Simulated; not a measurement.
# YSi in the rock salt structure (space group Fm-3m, No. 225; a hypothetical phase, not in the database extracts checked)

```
CELL_PARAMETERS angstrom
      0.00000     2.91733     2.91733
      2.91733     0.00000     2.91733
      2.91733     2.91733     0.00000
ATOMIC_POSITIONS crystal
  Si 0.00000 0.00000 0.00000
  Y  0.50000 0.50000 0.50000
```

Calculations: DFT with r2SCAN, PAW potentials and a 500 eV plane-wave cutoff, spin-orbit coupling left out, earlier PAW set. Settings: 14×14×14 k-points, 0.05 eV Fermi–Dirac smearing.

| Quantity | Result |
|---|---|
| Volume per atom | 24.83 Å³ |
| Density | 3.91 g/cm³ |
| Band gap | zero |
| Total energy | -2249.924 eV/atom (σ→0; compares only within this code and set-up) |

Whether these cells are dynamically stable was not tested. All final runs are without spin polarisation. An odd electron count without spin: YSi. The density of states at the Fermi level is moderate, 0.80 states/eV per atom; a magnetic state was not tried.
